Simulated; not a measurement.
Start of a relaxation of (Al,Ga)(P,As) alloy cell Al2Ga2As3P (zinc blende start), prepared with a machine-learned potential:

```xyz
16
Lattice="0.0012 5.6765 5.6764 5.6743 0.0065 5.6712 5.6741 5.6709 0.0068" Properties=species:S:1:pos:R:3 pbc="T T T"
Al     0.0321     0.0720     0.0561
Ga     2.7494     2.8376     0.0016
Al     2.7381    -0.0017     2.8407
Al     5.7195     2.8951     2.9138
Ga     0.0491     2.7797     2.7736
Ga     2.8501     5.6729     2.8380
Ga     2.8476     2.8438     5.6755
Al     5.7275     5.6050     5.6214
P      1.4456     1.4242     1.4174
As     4.2716     4.2275     1.4009
As     4.2643     1.3825     4.2063
P      7.1211     4.2506     4.2629
As     1.3899     4.2696     4.2729
As     4.2588     7.0980     4.2897
As     4.2473     4.3130     7.1092
As     7.0360     7.0997     7.0920
```

Computed with PBE (plane waves to 420 eV, PAW). Scalar-relativistic, without spin–orbit coupling. Its k-point mesh 4×4×4, Fermi–Dirac width 0.01 eV.

Held fixed: nothing of the cell; free forces relaxed under 0.03 eV/Å.

What does it relax into, and how much energy is released?

The energy falls by 0.133 eV, and the end has space group P1.

```xyz
16
Lattice="0.0002 5.6779 5.6793 5.6779 0.0003 5.6792 5.6780 5.6778 0.0002" Properties=species:S:1:pos:R:3 pbc="T T T"
Al     0.0231     0.0378     0.0315
Ga     2.7936     2.8374     0.0016
Al     2.7812     0.0011     2.8403
Al     5.7042     2.8687     2.8749
Ga     0.0226     2.8124     2.8096
Ga     2.8383     5.6772     2.8359
Ga     2.8420     2.8373     5.6781
Al     5.7093     5.6410     5.6486
P      1.4214     1.4158     1.4207
As     4.2702     4.2578     1.4197
As     4.2608     1.4119     4.2506
P      7.0996     4.2593     4.2563
As     1.4098     4.2644     4.2645
As     4.2649     7.0898     4.2635
As     4.2567     4.2704     7.1001
As     7.0824     7.0979     7.0980
```
